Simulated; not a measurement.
The parent structure is ZrO2 in the fluorite structure (space group Fm-3m, No. 225; a = 5.116 Å). Axes: x, y, z lie along the cube axes.

The values are results of PBE, no spin-orbit coupling, earlier PAW set, not measurements.

It is then changed as follows: tensor shear ε_yz = −1.30 % (engineering shear γ = -0.0260), atoms relaxed at fixed cell.

**Question.** Predict the stress tensor and what it implies for the stiffness.

**Answer.** Stress of the strained cell less that of the base (GPa, compression positive):
```
   0.07    0.00    0.00
   0.00    0.11    1.60
   0.00    1.60    0.11
```

Then −Δσ/γ with γ = 2ε = -0.0260 gives secant stiffness values (nonlinear terms included at this strain): C44 ≈ 61 GPa.

Stability against distortions was not tested. This is not the structure that ZrO2 has at room temperature and ambient pressure.
